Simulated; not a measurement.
# Point defect F interstitial in wurtzite ZnO

Calculation: PBE, PAW (plane waves to 420 eV). A 3×2×2 supercell of 96 sites was used; the energies come from a 2×2×2 shifted sampling of its zone. Site at the start: void with 3O nearest. Finite-size correction: monopole term and site-potential alignment. Dielectric constants: PBE linear response of the host. Host gap at this level: 0.74 eV. These values are not converged in cell size to better than tenths of an eV. The semilocal functional narrows the gap, so deep levels can fall outside it. Spin–orbit coupling is left out. Each state is the lowest found from its start.

Formation energies E_f are given with the Fermi level at the valence-band maximum. Chemical conditions: O-rich (Δμ(F) = -2.02 eV, bounded by ZnF2 (P4_2/mnm); only phases computed here count, gases as isolated molecules at 0 K); Zn-rich (Δμ(F) = -3.44 eV, bounded by ZnF2 (P4_2/mnm); only phases computed here count, gases as isolated molecules at 0 K). Reference phases: F: F2 molecule in a box.

The name describes the start; the neighbours show where the atoms ended.

Charges from +1 to −1 were run; one beyond them could lie lower near a band edge.

```json
[
 {"charge": "+1†", "moment (μB)": "not spin-polarised", "largest move off a lattice site (Å)": "0.18", "neighbours of the last F atom of the defect at the end (Å)": "Zn 2.04, Zn 2.05, Zn 2.05, O 2.41, O 2.41, O 2.42", "image correction with alignment (eV)": "0.07", "E_f, O-rich (eV)": "–", "E_f, Zn-rich (eV)": "–"},
 {"charge": "0†", "moment (μB)": "quenched", "largest move off a lattice site (Å)": "0.19", "neighbours of the last F atom of the defect at the end (Å)": "Zn 2.04, Zn 2.05, Zn 2.05, O 2.41, O 2.41, O 2.41", "image correction with alignment (eV)": "0.00", "E_f, O-rich (eV)": "2.29", "E_f, Zn-rich (eV)": "3.71"},
 {"charge": "−1", "moment (μB)": "not spin-polarised", "largest move off a lattice site (Å)": "0.19", "neighbours of the last F atom of the defect at the end (Å)": "Zn 2.04, Zn 2.05, Zn 2.05, O 2.41, O 2.41, O 2.41", "image correction with alignment (eV)": "0.10", "E_f, O-rich (eV)": "2.38", "E_f, Zn-rich (eV)": "3.81"}
]
```

† Not settled in this cell, so no level is given: charge +1: a level filled in part, carriers not clearly localised, level within 0.1 eV of a band edge or past it; charge 0: a level filled in part, carriers not clearly localised, level within 0.1 eV of a band edge or past it.

Starting moments that weren't kept: charge 0 began with 1 μB and ended with 0.0.

No other site or start that was run ended lower by more than 0.1 eV.

Flagged in the runs: a host whose relaxation on this sampling wasn't shown to rest, a strain field that reaches the edge of the cell.
